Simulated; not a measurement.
This concerns the energy of the reaction between neutral defects in GaAs (zinc blende, F-43m). Reaction: cell B + 2 As (R-3m) → cell A + 2 Ga (Cmce). A negative value means that the right-hand side lies lower.

Cell A: a supercell of 64 sites of GaAs (zinc blende, F-43m) with two times As on a Ga site (3 As at 2.49–2.66 Å); O on an As site (2 Ga at 1.85 Å); the closest two of these centres are 2.8 Å apart, the farthest 3.2 Å; an odd number of electrons; spin state with PBE: no moments, k-point mesh 2×2×2.
```
CELL_PARAMETERS angstrom
     11.35136     0.00000     0.00000
      0.00000    11.35136     0.00000
      0.00000     0.00000    11.35136
ATOMIC_POSITIONS crystal
  Ga 0.99935 0.00025 0.99975
  Ga 0.00073 0.24464 0.24649
  Ga 0.25105 0.99997 0.24997
  Ga 0.25264 0.25221 0.99393
  As 0.12811 0.12499 0.12032
  As 0.12025 0.37123 0.37712
  As 0.36526 0.13101 0.38101
  As 0.37372 0.37500 0.12500
  Ga 0.00073 0.99649 0.49464
  Ga 0.99544 0.25107 0.74893
  Ga 0.25264 0.00607 0.74779
  As 0.25050 0.27542 0.52542
  As 0.12025 0.12712 0.62123
  As 0.12025 0.37877 0.87288
  As 0.38085 0.13883 0.86117
  O  0.45400 0.37500 0.62500
  Ga 0.00073 0.50536 0.00351
  Ga 0.99935 0.74975 0.25025
  Ga 0.25264 0.49779 0.25607
  Ga 0.25105 0.75003 0.00003
  As 0.12811 0.62501 0.12968
  As 0.12811 0.87032 0.37499
  As 0.38085 0.61117 0.38883
  As 0.37765 0.87500 0.12500
  Ga 0.99544 0.49893 0.50107
  Ga 0.00073 0.75351 0.75536
  As 0.25050 0.47458 0.72458
  Ga 0.25264 0.74393 0.50221
  As 0.12025 0.62288 0.62877
  As 0.12811 0.87968 0.87501
  As 0.36526 0.61899 0.86899
  As 0.37372 0.87500 0.62500
  Ga 0.49729 0.00586 0.99414
  Ga 0.49590 0.24890 0.25223
  Ga 0.74643 0.99803 0.24803
  Ga 0.74912 0.25032 0.00200
  As 0.62161 0.12537 0.12526
  As 0.62792 0.37119 0.37229
  As 0.87573 0.12085 0.37085
  As 0.87739 0.37500 0.12500
  Ga 0.49590 0.00223 0.49890
  Ga 0.51384 0.26776 0.73224
  Ga 0.74912 0.99800 0.74968
  Ga 0.75254 0.24596 0.49596
  As 0.62792 0.12229 0.62119
  As 0.62792 0.37881 0.87771
  As 0.87287 0.12437 0.87563
  As 0.87039 0.37500 0.62500
  Ga 0.49590 0.50110 0.99777
  Ga 0.49729 0.74414 0.25586
  Ga 0.74912 0.49968 0.24800
  Ga 0.74643 0.75197 0.00197
  As 0.62161 0.62463 0.12474
  As 0.62161 0.87526 0.37537
  As 0.87287 0.62563 0.37437
  As 0.87463 0.87500 0.12500
  Ga 0.51384 0.48224 0.51776
  Ga 0.49590 0.74777 0.75110
  Ga 0.75254 0.50404 0.75404
  Ga 0.74912 0.75200 0.50032
  As 0.62792 0.62771 0.62881
  As 0.62161 0.87474 0.87463
  As 0.87573 0.62915 0.87915
  As 0.87739 0.87500 0.62500
```

Cell B: a supercell of 64 sites of GaAs (zinc blende, F-43m) with O on an As site (4 Ga at 2.17 Å); an odd number of electrons; spin state with PBE: no moments, k-point mesh 2×2×2.
```
CELL_PARAMETERS angstrom
     11.35136     0.00000     0.00000
      0.00000    11.35136     0.00000
      0.00000     0.00000    11.35136
ATOMIC_POSITIONS crystal
  Ga 0.00092 0.99995 0.00005
  Ga 0.00324 0.25013 0.25217
  Ga 0.25119 0.00215 0.25215
  Ga 0.25102 0.24994 0.99951
  As 0.12632 0.12525 0.12513
  As 0.13087 0.37512 0.37983
  As 0.37616 0.12978 0.37978
  As 0.37600 0.37500 0.12500
  Ga 0.00324 0.00217 0.50013
  Ga 0.00149 0.25001 0.74999
  Ga 0.25102 0.00049 0.75006
  Ga 0.26575 0.26462 0.51462
  As 0.13087 0.12983 0.62512
  As 0.13087 0.37488 0.87017
  As 0.37598 0.12993 0.87007
  O  0.37623 0.37500 0.62500
  Ga 0.00324 0.49987 0.99783
  Ga 0.00092 0.75005 0.24995
  Ga 0.25102 0.50006 0.25049
  Ga 0.25119 0.74785 0.99785
  As 0.12632 0.62475 0.12487
  As 0.12632 0.87513 0.37525
  As 0.37598 0.62007 0.37993
  As 0.37608 0.87500 0.12500
  Ga 0.00149 0.49999 0.50001
  Ga 0.00324 0.74783 0.74987
  Ga 0.26575 0.48538 0.73538
  Ga 0.25102 0.74951 0.49994
  As 0.13087 0.62017 0.62488
  As 0.12632 0.87487 0.87475
  As 0.37616 0.62022 0.87022
  As 0.37600 0.87500 0.62500
  Ga 0.50088 0.00224 0.99776
  Ga 0.50106 0.24998 0.25045
  Ga 0.75104 0.99994 0.24994
  Ga 0.74883 0.25020 0.99779
  As 0.62575 0.12531 0.12482
  As 0.62118 0.37485 0.37986
  As 0.87623 0.12523 0.37523
  As 0.87605 0.37500 0.12500
  Ga 0.50106 0.00045 0.49998
  Ga 0.48635 0.26482 0.73518
  Ga 0.74883 0.00221 0.74980
  Ga 0.75060 0.24990 0.49990
  As 0.62118 0.12986 0.62485
  As 0.62118 0.37515 0.87014
  As 0.87586 0.12531 0.87469
  As 0.87597 0.37500 0.62500
  Ga 0.50106 0.50002 0.99955
  Ga 0.50088 0.74776 0.25224
  Ga 0.74883 0.49980 0.25221
  Ga 0.75104 0.75006 0.00006
  As 0.62575 0.62469 0.12518
  As 0.62575 0.87482 0.37531
  As 0.87586 0.62469 0.37531
  As 0.87599 0.87500 0.12500
  Ga 0.48635 0.48518 0.51482
  Ga 0.50106 0.74955 0.75002
  Ga 0.75060 0.50010 0.75010
  Ga 0.74883 0.74779 0.50020
  As 0.62118 0.62014 0.62515
  As 0.62575 0.87518 0.87469
  As 0.87623 0.62477 0.87477
  As 0.87605 0.87500 0.62500
```

Reference: Ga (Cmce), 4 atoms in the cell, k-point mesh 16×16×14 on the run's own vectors. Conventional cell: a = 4.512 Å, b = 7.630 Å, c = 4.507 Å, α = 90.00°, β = 90.00°, γ = 90.00°.

Reference: As (R-3m), 2 atoms in the cell, k-point mesh 12×12×12 on the run's own vectors. Conventional cell: a = b = 3.784 Å, c = 10.104 Å, α = β = 90.00°, γ = 120.00°.

All numbers come from an electronic-structure code, plane waves with PAW, the program's default PAW set, cutoff 420 eV, 500 eV for r2SCAN. The structures are at rest with PBE+D3(BJ), within the held lattices; other levels are single points on them. Neutral cells; Fermi-Dirac smearing of at most 0.10 eV in the solids, energies taken to zero width. The lattices are those relaxed with PBE+D3(BJ), so at other levels the solids can be strained, which adds to the spread. Larger cells are relaxed from a start prepared with the learned potential CHGNet till forces fall under 0.03 eV/Å, which some starts already meet. A dispersion term (D3(BJ), or D4 for r2SCAN) was computed beside these levels and is taken off wherever the name lacks it. The PAW files were made for PBE and serve at the other functionals too. Space groups of crystals are read within 0.01 Å. Nuclei at rest; no vibrational terms. Cells are local rest points, mostly with their start's symmetry. Values are for these cell sizes. The state moves with the level: B has a net moment of 0.5 μB with r2SCAN and 0.0 μB with PBE. The state moves with the level: B has a net moment of 0.5 μB with r2SCAN+D4 and 0.0 μB with PBE.

Task: Predict the value from PBE.

Result: 1.65 eV, for cell B + 2 As (R-3m) → cell A + 2 Ga (Cmce).

Task: What do the other levels give, and how wide is the spread?

Result: 
```json
[
 {"Functional": "r2SCAN", "value (eV)": "1.78", "less PBE": "0.13"},
 {"Functional": "r2SCAN+D4", "value (eV)": "1.76", "less PBE": "0.11"}
]
```

The levels shown span 0.13 eV, from PBE (1.65) to r2SCAN (1.78).
